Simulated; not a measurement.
Step 1 of the relaxation of O vacancy + O vacancy in alpha Ga2O3, charge +4: positions (Å) and forces (eV/Å). Level of theory: PBE, PAW (plane waves to 420 eV). 2×2×2 Γ-centred k-points, no spin polarisation. The relaxation began from the geometry relaxed at the charge before, with small random moves.

```
118
Lattice="10.1157 0.0000 0.0000 -5.0578 8.7604 0.0000 0.0000 0.0000 13.6234" Properties=species:S:1:pos:R:3:forces:R:3 pbc="T T T"
Ga    -0.0555     0.0213     1.9460   -0.3493   -1.7213   -2.5754
Ga    -0.0087    -0.0131     4.8341   -0.0714   -1.0291    2.7305
Ga     0.0049     0.0005     8.7834   -0.0353   -0.0326    0.1744
Ga     0.0019    -0.0018    11.6619   -0.0513    0.0321   -0.3193
Ga     0.0150     2.9514     0.3263   -0.5029    0.5222   -1.2136
Ga     0.0398     2.9101     4.2422   -0.1130    2.2318    1.8036
Ga     0.0041     2.9183     7.1494   -0.1086    0.5456    0.7552
Ga    -0.0037     2.9237    11.0442   -0.0143    0.0239   -0.1747
Ga     2.4929     1.4946     2.5526    1.9800    1.2833   -1.2990
Ga     2.5741     1.4807     6.5203    0.1529    0.1041    0.8914
Ga     2.5318     1.4629     9.3961    0.0258   -0.1499    0.1934
Ga     2.5368     1.4614    13.2897    0.4808    0.0711   -0.9993
O     -1.7610     3.0465    10.2195   -0.0099    0.0580    0.0150
O     -0.7600     1.5963    12.4914   -0.0402   -0.0382    0.5319
O     -1.4903     2.9077     5.6576   -0.0582   -0.5847   -0.7114
O      0.7667     1.3322    10.2172   -0.0221   -0.0188    0.0139
O      0.7926     1.6080     5.6441   -0.5352   -1.1586   -1.6874
O     -0.7665     4.2504    12.4962    0.0177   -0.1155    0.2554
O      1.7650     0.1350     7.9471   -0.0064    0.0352   -0.3894
O      0.9461     1.4729     1.1878   -0.2093   -0.8533    1.6150
O      1.5311     2.9202    12.4966   -0.0929   -0.2962    0.4650
O      0.7684     4.2385     5.6838    0.1764   -0.2395   -0.4074
O      3.2377     0.1466     1.1567   -0.2372   -0.0102    0.8256
O      1.7671     2.7868     7.9409   -0.0982   -0.2116   -0.3279
O      3.5237    -0.0055    10.2153    0.0130    0.0847    0.0293
O      1.7265     3.0463     3.4224    0.1592   -0.9992   -0.4681
O      4.0709     1.4545     7.9434   -0.0754    0.0623   -0.1869
O      3.2829     2.7811     1.1307   -0.4830   -0.1146    0.5270
Ga    -2.5288     4.3854     1.9589   -0.1376    0.1523   -0.3605
Ga    -2.5266     4.3524     4.8483   -0.0565    0.0485    0.4350
Ga    -2.5248     4.3774     8.7859    0.0130   -0.0237    0.1124
Ga    -2.5277     4.3858    11.6652   -0.0168    0.0373   -0.1488
Ga    -2.5346     7.2982     0.3077    0.1636   -0.3576   -0.7190
Ga    -2.4624     7.2288     4.3109    0.7690   -1.3810    1.0394
Ga    -2.5238     7.3019     7.1494    0.2366   -0.0333    0.8488
Ga    -2.5299     7.3076    11.0487    0.0720   -0.1437   -0.2081
Ga     0.0043     5.8299     2.5728    0.0444   -0.0907   -0.4670
Ga     0.0142     5.8344     6.5113    0.0430    0.0181    0.4999
Ga     0.0000     5.8440     9.3961   -0.0348   -0.0395    0.0929
Ga    -0.0041     5.8501    13.3083   -0.0148    0.0214   -0.4265
O     -3.3081     5.6928     3.4329    0.1109    0.7228   -0.1051
O     -4.2870     7.4375    10.2205   -0.1052   -0.0230   -0.0371
O     -3.2997     5.9780    12.4950   -0.1163    0.1285    0.2738
O     -4.0445     7.3297     5.6532    0.0502    0.5524   -1.0249
O     -0.9692     4.3479     3.4262   -0.2220   -0.3221   -0.2134
O     -1.7670     5.7072    10.2194    0.0331   -0.0074    0.0090
O     -1.7527     5.9609     5.6785   -0.1795    0.0730   -0.2241
O     -3.3046     8.6294    12.4939    0.0859    0.2461    0.4465
O     -0.7663     4.5075     7.9465    0.0060    0.0140   -0.1990
O     -1.5302     5.8363     1.1388   -0.0534   -0.0508    0.3811
O     -1.0055     7.3066    12.4971   -0.0041    0.0935    0.2092
O     -1.7745     8.6588     5.6775   -0.1384   -0.4672   -0.9825
O      0.7661     4.5152     1.1327    0.2378   -0.0246    0.4719
O     -0.7560     7.1716     7.9469   -0.1621   -0.0749   -0.3243
O      0.9982     4.3835    10.2178   -0.0161   -0.1161    0.0486
O     -0.7629     7.4234     3.4077   -0.3974    0.2324    0.1248
O      1.5368     5.8367     7.9478   -0.0455   -0.0213   -0.1638
O      0.7662     7.1664     1.1374   -0.1651    0.1546    0.3152
Ga     5.0435    -0.0095     1.9674   -0.1193   -0.0692   -0.6136
Ga     5.0628     0.0110     4.8497    0.2173   -0.0880    0.5756
Ga     5.0688    -0.0041     8.7763   -0.0423    0.0352    0.1413
Ga     5.0613    -0.0020    11.6515   -0.1621    0.0265   -0.1491
Ga     5.0534     2.9268     0.2959    0.0768    0.1021   -0.3994
Ga     5.0408     2.9183     4.2474   -0.0079    0.0452    0.3824
Ga     5.0640     2.9174     7.1300    0.1350    0.0939    0.4236
Ga     5.0608     2.9239    11.0404   -0.0322   -0.0263   -0.1415
Ga     7.4912     1.4568     2.5211   -1.6510    0.6742   -1.1549
Ga     7.5926     1.4485     6.5035   -0.2327    0.1192    0.6819
Ga     7.5903     1.4663     9.3888   -0.0868   -0.0880    0.1785
Ga     7.5892     1.4661    13.2812   -0.2471    0.1275   -0.7670
O      4.2674     1.2875     3.3945   -0.5386    0.1765    0.0828
O      3.2906     3.0484    10.2177    0.0274    0.0451    0.0474
O      4.2947     1.5927    12.4947   -0.0615   -0.0500    0.1846
O      3.5260     2.9291     5.6782   -0.0121    0.0563   -0.4208
O      6.5999     0.0062     3.3692    0.4372   -0.1960    0.4992
O      5.8221     1.3268    10.2171    0.0544    0.0025   -0.0265
O      5.8273     1.5897     5.6812   -0.0117   -0.0935   -0.4299
O      4.2898     4.2473    12.4888   -0.0382   -0.0454    0.1598
O      6.8316     0.1298     7.9420    0.2478   -0.0289   -0.3818
O      6.0329     1.4556     1.1312    0.1199   -0.1062    0.2674
O      6.5923     2.9230    12.4946    0.0709   -0.0371    0.2173
O      5.8340     4.2412     5.6783    0.0481    0.0392   -0.2118
O      8.3265     0.1317     1.1765    0.6809    0.4541    0.8135
O      6.8291     2.7869     7.9379    0.0780   -0.0214   -0.1541
O      8.5842    -0.0050    10.2159    0.0407    0.0956   -0.0093
O      6.8095     3.0541     3.4101    0.4453   -0.3881   -0.1182
O      9.1255     1.4601     7.9358    0.0802   -0.0364   -0.3335
O      8.3628     2.7546     1.1727    0.1938   -0.2005    0.6590
Ga     2.5338     4.3933     1.9535    0.1733    0.2870   -0.5485
Ga     2.5336     4.3918     4.8559    0.1381    0.2497    0.6567
Ga     2.5353     4.3809     8.7823   -0.0009    0.1242    0.0896
Ga     2.5254     4.3775    11.6542    0.0754    0.2102   -0.0879
Ga     2.5174     7.2970     0.3012   -0.2856   -0.4906   -0.6682
Ga     2.5343     7.2819     4.2159   -1.0149   -0.0743    0.8793
Ga     2.5284     7.2833     7.1287   -0.1849   -0.1689    0.6063
Ga     2.5303     7.3049    11.0434   -0.0695   -0.1420   -0.2148
Ga     5.0465     5.8520     2.5925    0.5576   -1.3523   -1.0025
Ga     5.0650     5.8243     6.5181   -0.1456   -0.2758    0.4883
Ga     5.0627     5.8391     9.3920   -0.0637   -0.0167    0.2396
Ga     5.0451     5.8360    13.3037    0.0659   -0.2554   -0.4925
O      1.7651     5.7076     3.4043    0.0943   -0.1750   -0.0312
O      0.7651     7.4350    10.2103    0.0667    0.0549    0.1098
O      1.7553     5.9768    12.4869    0.0721    0.0017    0.1498
O      1.0086     7.3024     5.6792    0.1223    0.2798   -0.4698
O      4.0587     4.3745     3.4019   -0.2775    0.0042    0.0101
O      3.2944     5.7046    10.2174    0.0698    0.0883    0.0293
O      3.3079     5.9822     5.6780    0.0143    0.1471   -0.3801
O      1.7582     8.6286    12.4852    0.3106    0.0687    0.4147
O      4.2924     4.5082     7.9520    0.0900    0.0111   -0.1969
O      3.5277     5.8466     1.1369    0.1330    0.1707    0.3092
O      4.0619     7.3101    12.5044   -0.0445    0.0160    0.3169
O      3.3475     8.6440     5.6245   -0.0403    0.4213   -0.7807
O      5.8286     4.5169     1.1366   -0.0063    0.1456    0.2865
O      4.2942     7.1700     7.9323    0.0635    0.0689   -0.2935
O      6.0557     4.3830    10.2263    0.0391   -0.0077   -0.0668
O      4.3053     7.4031     3.4101    0.7618    2.1676    0.0352
O      6.5881     5.8426     7.9502   -0.0169    0.1749   -0.3820
O      5.8343     7.1920     1.1490   -0.2995    0.8497    1.2202
```

The cell's energy here lies 4.45 eV above the relaxed end, reached after 7 steps.
